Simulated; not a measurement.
A structure of fluorite-type CoSi2 (0 0 1) on Si0.75Ge0.25, ordered (0 0 1) (film strained to the substrate, faces as cut) off equilibrium:

```
CELL_PARAMETERS angstrom
      5.53257     0.00000    -0.01119
      0.00000     5.53278    -0.01269
     -2.82677    -0.06815    26.52771
ATOMIC_POSITIONS crystal
  Ge 0.07827 0.00825 0.13511
  Si 0.57646 0.50593 0.13625
  Ge 0.55292 0.02733 0.03229
  Si 0.05511 0.54279 0.03218
  Si 0.29851 0.26842 0.08392
  Si 0.80245 0.74583 0.08496
  Ge 0.18846 0.01664 0.34477
  Si 0.69009 0.51671 0.34524
  Si 0.85447 0.26282 0.18794
  Si 0.35412 0.75358 0.18785
  Ge 0.63111 0.00993 0.24035
  Si 0.13176 0.51039 0.23991
  Si 0.41146 0.27259 0.29271
  Si 0.91107 0.75573 0.29244
  Ge 0.31113 0.03201 0.55360
  Si 0.81220 0.53420 0.55571
  Si 0.97149 0.27642 0.39764
  Si 0.47005 0.76587 0.39746
  Ge 0.74772 0.02389 0.45024
  Si 0.24965 0.52350 0.44945
  Si 0.53502 0.29270 0.50245
  Si 0.02866 0.76876 0.50160
  Co 0.95004 0.56578 0.76535
  Co 0.44956 0.06629 0.76538
  Co 0.39132 0.55730 0.66460
  Co 0.89043 0.05822 0.66452
  Co 0.04345 0.56704 0.95336
  Co 0.53944 0.06976 0.95136
  Co 0.50236 0.57387 0.86129
  Co 0.00235 0.07297 0.86111
  Si 0.17385 0.82052 0.72037
  Si 0.67388 0.32071 0.72010
  Si 0.67522 0.81590 0.71853
  Si 0.17495 0.31573 0.71835
  Si 0.61439 0.80089 0.61644
  Si 0.10971 0.30556 0.61658
  Si 0.12153 0.80634 0.62754
  Si 0.62272 0.30836 0.62649
  Si 0.27202 0.81657 0.91396
  Si 0.77500 0.31842 0.91384
  Si 0.77953 0.82145 0.91419
  Si 0.27614 0.32386 0.91362
  Si 0.72979 0.82222 0.81607
  Si 0.22924 0.32093 0.81603
  Si 0.22446 0.81868 0.81627
  Si 0.72425 0.31831 0.81618
```

Calculation: PBE (plane waves to 420 eV, PAW). Spin–orbit coupling is left out; the runs are not spin-polarised. Its k-point mesh 5×5×1, Fermi–Dirac width 0.05 eV.

Q: What forces act on the atoms (eV/Å, in the order given), and what is the pressure?

A: 
```csv
atom,Fx,Fy,Fz
Ge1,-0.003,0.079,0.311
Si2,0.075,0.040,0.295
Ge3,-0.407,-0.212,0.913
Si4,-0.255,-0.319,0.927
Si5,0.170,-0.114,-0.275
Si6,-0.107,-0.003,-0.247
Ge7,0.031,-0.034,-0.020
Si8,0.025,-0.017,0.041
Si9,0.019,0.032,0.042
Si10,0.026,0.010,0.021
Ge11,0.025,0.042,0.063
Si12,-0.003,0.005,0.025
Si13,0.022,-0.080,-0.020
Si14,0.017,0.102,0.019
Ge15,0.052,0.077,0.323
Si16,0.123,0.109,0.623
Si17,-0.057,-0.005,-0.006
Si18,0.008,0.058,-0.035
Ge19,0.010,0.023,-0.149
Si20,-0.012,-0.049,-0.114
Si21,-0.069,-0.055,-0.279
Si22,0.068,0.065,-0.144
Co23,-0.018,0.088,0.429
Co24,0.022,0.063,0.441
Co25,-0.012,0.035,0.774
Co26,-0.069,0.026,0.874
Co27,0.127,0.161,0.033
Co28,0.274,0.076,0.151
Co29,-0.002,0.016,0.728
Co30,-0.030,-0.010,0.786
Si31,0.047,-0.155,-0.216
Si32,0.048,-0.178,-0.224
Si33,-0.145,-0.094,-0.265
Si34,-0.143,-0.107,-0.228
Si35,0.232,0.138,-0.403
Si36,0.076,0.169,-0.437
Si37,-0.243,-0.143,-0.675
Si38,-0.079,-0.098,-0.552
Si39,0.029,0.034,-0.720
Si40,0.149,0.141,-0.689
Si41,0.014,0.060,-0.592
Si42,-0.044,0.112,-0.662
Si43,-0.079,-0.110,-0.235
Si44,-0.057,-0.005,-0.240
Si45,0.065,-0.021,-0.202
Si46,0.079,0.051,-0.189
```

Pressure: -0.32 GPa.
